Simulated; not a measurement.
Structures of equal composition on the (000-1) surface of wurtzite GaN (N plane on top): 2x2 Mg adatom at H3; 2x2 Mg adatom at T4. The slabs share one bottom face, and each structure is named by its start. These are constructed structures in small cells; real faces may alloy, dewet or reconstruct in larger ones, and not all known structures of the face are among them. Slabs of about 14 Å with all that they carry, Fermi-Dirac smearing of 0.025 eV. Bottom of the slabs: H caps. Relaxed from the named starts with such symmetry as they have, on meshes of like density; energies extrapolated to zero smearing; no spin-orbit coupling, no U. Spin-polarised runs, if any, are marked in brackets, and their order is one that fits the cell; the others ran without spin. Where a second, spin-polarised start was run, the lower counts.

Host crystal: wurtzite GaN, with a band gap (PBE, scalar-relativistic without spin-orbit coupling).

Calculation: r2SCAN, at the PBE geometry (plane waves to 500 eV, PAW).

Problem. Rank these by energy per 1x1 cell (lowest first), as r2SCAN, at the PBE geometry gives it.

Solution. 2x2 Mg adatom at H3 (0.000 eV [spin, 1.0 μB a cell], a narrow gap of 0.15 eV by band count), 2x2 Mg adatom at T4 (0.211 eV (3 Mg–N bonds formed) [spin, 1.0 μB a cell], gap 0.25 eV on the mesh)
